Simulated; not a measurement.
Consider the following.

```yaml
crystal:
  lattice:
    - [-0.02717, 2.71777, 2.74679]
    - [2.71777, -0.02717, 2.74679]
    - [2.69060, 2.69060, 0.00000]
  atoms:
    - { symbol: Mg, position: [0.00000, 0.00000, 0.00000] }
    - { symbol: Se, position: [0.50000, 0.50000, 0.50000] }
```

All values below come from r2SCAN with spin-orbit coupling, rigid bands (plane waves, PAW). Condition of this run: uniaxial stress along [110] of 2 GPa (compression positive) (the target of the relaxation). How the cell was made: cell and atoms relaxed with r2SCAN, then loaded as said.

**Question.** What conductivity effective mass do dilute electrons have at 300 K?

**Answer.** 0.33 (x), 0.33 (y), 0.28 (z) mₑ.

**Question.** Predict the hole conductivity mass (n e² τ/σ) at 300 K from the diagonal elements of σ along the cube axes x, y and z.

**Answer.** 0.67 (x), 0.67 (y), 0.86 (z) mₑ. x and y are not principal axes under this stress: σ has a large positive xy element, so holes are much lighter along [110], the stress axis, than along [1-10].

**Question.** And the band gap?

**Answer.** 2.28 eV at this level; semilocal functionals usually fall short of the measured gap.

Rigid bands, one relaxation time for all states, no polarons.
